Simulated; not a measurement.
GaN under load (space group P6_3mc), PBEsol with spin-orbit coupling, rigid bands run with an electronic-structure code. Condition of this run: biaxial stress xx = yy = -2 GPa (compression positive) (the target of the relaxation). Band gap 1.85 eV, N_c = 1.76e18 cm⁻³ and N_v = 1.03e20 cm⁻³ at 300 K, conductivity masses along z (a = (3.20, 0.00, 0.00) Å; b = (-1.60, 2.77, 0.00) Å; c = (0.00, 0.00, 5.17) Å) of 0.166 mₑ (electrons) and 1.43 mₑ (holes). Take k_BT = 0.02585 eV.

Question: A film of it is 3 nm thick, with its normal along the direction named. Estimate the confinement energies in an infinite well.

Answer: ħ²π²/(2m t²) = 0.376 eV·nm²/(m/mₑ × t²) gives 252 meV for electrons and 29.2 meV for holes, so the gap would widen to about 2.13 eV. Finite barriers and nonparabolic bands lower this, and with several valleys or bands the heaviest mass along the normal sets the lowest level, not this average.

Question: Find the intrinsic carrier density and the intrinsic Fermi level.

Answer: n_i = √(N_c N_v) exp(−E_g/2k_BT) = 1.35e19 × exp(−35.78) = 3.9e3 cm⁻³. The level lies (k_BT/2) ln(N_v/N_c) = 53 meV from mid-gap (positive towards the conduction band). Each 0.1 eV added to the gap lowers n_i by a factor of 6.9.

Question: What thermal injection velocity √(2k_BT/πm) limits a ballistic channel along the direction named?

Answer: 1.32e7 cm/s for electrons and 4.50e6 cm/s for holes, a ratio of √(m_h/m_e) = 2.94, for dilute carriers.

Rigid bands with the computed gap, which PBEsol puts far below GaN's real one, so the real n_i is many orders of magnitude lower; masses take one relaxation time for all states.
